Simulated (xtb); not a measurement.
xtb 6.7.1, GFN1-xTB: Al2(mu-Me)2(Me)4 ([CH3][Al]([CH3])[CH3].[CH3][Al]([CH3])[CH3]), 26 atoms. The geometry is a generated start, not checked to be a minimum at this level.

- method = GFN1-xTB
- --acc = 1 (default)
- --etemp (K) = 300 (default)
- detailed input (--input) = none: ANC optimiser, Lindh (1995) Hessian, microcycle=20, maxdispl=1.0, hlow=0.01 (default)
- basis functions = 80
- valence electrons = 48

```xyz
26

Al     1.3012    -0.0004     0.0611
Al    -1.3105    -0.0042     0.0021
C      0.0195     1.7366    -0.2464
H      0.9082     2.2982     0.0874
H     -0.8219     2.2910     0.1973
H     -0.0437     1.9223    -1.3276
C      2.0329     0.0165     1.9094
H      2.2863    -0.9780     2.2909
H      1.3606     0.4639     2.6492
H      2.9614     0.5977     1.9557
C      2.4845    -0.0346    -1.5380
H      3.1471    -0.9068    -1.5521
H      3.1460     0.8365    -1.5900
H      1.9366    -0.0554    -2.4871
C     -0.0173    -1.7344    -0.2794
H     -0.8766    -2.3141     0.0996
H      0.8565    -2.2925     0.0927
H     -0.0197    -1.8905    -1.3667
C     -2.0615    -0.0258     1.8404
H     -2.7512    -0.8627     1.9963
H     -2.6320     0.8767     2.0854
H     -1.2927    -0.1201     2.6143
C     -2.4616     0.0378    -1.6187
H     -3.1177    -0.8362    -1.6850
H     -1.9044     0.0725    -2.5608
H     -3.1299     0.9060    -1.6299
```

The structure is relaxed from this start with --opt LEVEL for the levels crude, sloppy, loose, lax, normal, tight, vtight, extreme, once each. Up to the end of the extreme run atoms move by at most 0.89 Å along an axis.

### Question
Choose the cheapest level whose final energy lies within 1 meV of that of extreme.

### Answer
tight: 46 cycles against 68, ending 0.35 meV above.

```json
[
 {"level": "crude", "cycles": "4", "energy above the extreme run (meV)": "510", "gradient norm (eV/Å)": "0.18"},
 {"level": "sloppy", "cycles": "29", "energy above the extreme run (meV)": "4.4", "gradient norm (eV/Å)": "0.071"},
 {"level": "loose", "cycles": "30", "energy above the extreme run (meV)": "3.3", "gradient norm (eV/Å)": "0.071"},
 {"level": "lax", "cycles": "31", "energy above the extreme run (meV)": "3.0", "gradient norm (eV/Å)": "0.072"},
 {"level": "normal", "cycles": "36", "energy above the extreme run (meV)": "1.9", "gradient norm (eV/Å)": "0.022"},
 {"level": "tight", "cycles": "46", "energy above the extreme run (meV)": "0.35", "gradient norm (eV/Å)": "0.0095"},
 {"level": "vtight", "cycles": "68", "energy above the extreme run (meV)": "under 0.01", "gradient norm (eV/Å)": "0.0019"},
 {"level": "extreme", "cycles": "68", "energy above the extreme run (meV)": "—", "gradient norm (eV/Å)": "0.0019"}
]
```
